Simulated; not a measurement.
**Response to strain in Ni**

Consider Ni in the fcc (Cu type) structure (space group Fm-3m, No. 225; ferromagnetic; relaxed with 0.1 eV smearing).

```
Ni
1.0
    0.00000     1.76051     1.76051
    1.76051     0.00000     1.76051
    1.76051     1.76051     0.00000
Ni
1
Direct
  0.00000   0.00000   0.00000
```

Cartesian axes are those of the cell as printed.

Strains are applied to the cell and any free atomic positions relax; under biaxial strain the out-of-plane vector relaxes too; under stress the whole cell relaxes.

Method: PBE (PAW; 420 eV plane waves; no SOC), earlier PAW set.

Notes on the quantities. energy relative to the base: free energy F.

| change | energy relative to the base | volume per atom | space group |
|---|---|---|---|
| base | 0 meV/atom | 10.91 Å³ | Fm-3m (No. 225) |
| biaxial strain +2.50 %, plane normal [001], relaxed out of plane | +9.4 meV/atom | 11.12 Å³ | I4/mmm (No. 139) |
| biaxial strain +2.61 %, plane normal [001], relaxed out of plane | +10 meV/atom | 11.13 Å³ | I4/mmm (No. 139) |
| biaxial strain −0.80 %, plane normal [110], relaxed out of plane | +1.7 meV/atom | 10.80 Å³ | Immm (No. 71) |
| biaxial strain +0.93 %, plane normal [111], relaxed out of plane | +2.4 meV/atom | (withheld) | R-3m (No. 166) |
| uniaxial strain ε_zz = −0.48 % | +0.2 meV/atom | 10.86 Å³ | I4/mmm (No. 139) |
| uniaxial stress, 5 GPa tension along z | +5.0 meV/atom | 11.01 Å³ | I4/mmm (No. 139) |
| tensor shear ε_xy = −0.93 % | +1.5 meV/atom | 10.91 Å³ | Immm (No. 71) |
| uniaxial stress, 2 GPa compression along z | +0.9 meV/atom | (withheld) | I4/mmm (No. 139) |
| tensor shear ε_xz = −0.16 % | 0.0 meV/atom | 10.91 Å³ | Immm (No. 71) |

Problem. Complete the table.

Solution. 
- biaxial strain +0.93 %, plane normal [111], relaxed out of plane, volume per atom: 11.06 Å³
- uniaxial stress, 2 GPa compression along z, volume per atom: 10.88 Å³

The ferromagnetic order is that of real nickel below its Curie temperature. Stability under load was not tested beyond the relaxation.
